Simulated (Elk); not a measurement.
## How far to go with shifted k-point meshes: Rh (Fm-3m, 1 atom in the cell)

```yaml
crystal:
  lattice:
    - [0.00000, 1.90950, 1.90950]
    - [1.90950, 0.00000, 1.90950]
    - [1.90950, 1.90950, 0.00000]
  atoms:
    - { symbol: Rh, position: [0.00000, 0.00000, 0.00000] }
```

Method: PBE, all-electron FP-LAPW, Elk's shipped species files, LAPW+lo basis (Elk).

Base settings: xctype = 20; rgkmax = 8; swidth = 0.00367493 Ha; ngridk = 15 15 15; gmaxvr = 14 1/bohr; nxoapwlo = 1; rmtscf = 0.92; maxscl = 100.

In this ladder: vkloff = 0.5 0.5 0.5.

Only quantities that move along the ladder and can be compared are tabulated.

Core times come from one kind of shared machine, to one figure; runs under 30 s give none.

The starting cell has typed, rounded lattice constants, without a prior relaxation at this level. Its lattice was rescaled by up to half a per cent. Spin polarisation is off. Values depend on the basis (sphere radii, cutoffs, local orbitals), which need not be converged.

| ngridk | free energy less the last step's (meV/atom) | core time / last (rough) |
|---|---|---|
| 3 3 3 | 93.65 | – |
| 4 4 4 | 12.89 | – |
| 5 5 5 | -7.60 | – |
| 6 6 6 | 4.85 | – |
| 7 7 7 | -3.01 | – |
| 8 8 8 | 0.04 | – |
| 9 9 9 | -0.14 | – |
| 10 10 10 | 0.32 | – |
| 11 11 11 | -0.73 | – |
| 13 13 13 | 0.19 | – |
| 14 14 14 | 0.27 | – |
| 16 16 16 | 0.40 | – |
| 17 17 17 | -0.11 | – |
| 19 19 19 | -0.10 | 0.1 |
| 21 21 21 | 0.09 | 0.1 |
| 23 23 23 | 0.03 | 0.2 |
| 26 26 26 | -0.16 | 0.3 |
| 29 29 29 | 0.10 | 0.3 |
| 32 32 32 | -0.08 | 0.5 |
| 36 36 36 | -0.07 | 0.6 |
| 39 39 39 | 0.00 | 1 |

Coarsest ngridk that holds the free energy within 0.5 meV/atom of the last step, with all finer ones: 13 13 13; the step before is off by 0.73 meV/atom.
